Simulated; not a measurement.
Cost and result by functional for the adsorption energy of N on the 1x1 (0001) surface of hcp Ti, one in a 2x2 cell, started at the site 'bridge Ti-Ti (span 2.9 Å)', in the program (plane waves, PAW). Single points on the PBE structure, on one kind of machine; costs are rough ratios of the slab run's core time (references not counted) to the cheapest single point. r2SCAN's cost holds its higher cutoff (500 against 420 eV). Differences are taken against r2SCAN for comparison alone: no measured value is at hand, so the table doesn't rank accuracy.

Model: 17-atom slab, 6.8 Å thick at the start under the adsorbate (thin: gaps and levels are the slab's own), 6x6x1 mesh, Fermi-Dirac 0.1 eV, dipole correction, 8 atoms held, the rest relaxed; held to the start's symmetry, so lower structures may exist; no spin, no spin-orbit, no U, no dispersion correction. At the end it is bonded to 3 Ti. In PBE it is, or lies within 0.03 eV of, the lowest of the starts that converged. These notes are the PBE run's. Adsorption energies are against ½ N2(g). A negative adsorption energy means that the adsorbate is more stable on the surface than in its reference.

```tsv
functional	relative cost	adsorption energy (eV)	less r2SCAN (eV)
RPBE	1	-2.60	0.67
r2SCAN	2	-3.27	0.00
PBE (the relaxed run's value)	–	-2.83	0.44
```

The values span 0.67 eV, while the single points' costs differ by a factor of roughly 2. Differences are of unrounded values.

The program is an electronic-structure code.
